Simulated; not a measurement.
System: HfO2 (model structure, from the CdI2 type, P-3m1, No. 164). Method: PBEsol (plane waves, PAW).

Settings: plane-wave cutoff 520 eV, 12×12×8 k mesh (along the axes of the cell as run), Fermi–Dirac smearing 0.01 eV, scalar-relativistic PAW data made under PBE.

Cell (relaxed with PBE-D3(BJ)):

```yaml
crystal:
  lattice:
    - [3.23955, 0.00000, 0.00000]
    - [-1.61977, 2.80553, 0.00000]
    - [0.00000, 0.00000, 4.66422]
  atoms:
    - { symbol: Hf, position: [0.00000, 0.00000, 0.00000] }
    - { symbol: O, position: [0.33333, 0.66667, 0.20832] }
    - { symbol: O, position: [0.66667, 0.33333, 0.79168] }
```

**Question.** What does this level give for the band gap, smallest direct gap on the k points sampled and direct gap at Γ?

**Answer.** 
* **band gap**: 4.41 eV
* **smallest direct gap on the k points sampled**: 4.78 eV
* **direct gap at Γ**: 5.09 eV

Note: the cell keeps the symmetry of its start, so it can be a saddle point; cell and atoms aren't relaxed at this level (largest force 0.32 eV/Å, pressure -3.2 GPa); the spacing of the layers is that of PBE-D3(BJ), which has a dispersion term, while PBEsol has none.

Spin–orbit coupling is not included.

A model structure was made by putting elements into a prototype or built by hand; it is no filed structure, need not be a known phase, and can be a saddle point held by its symmetry.
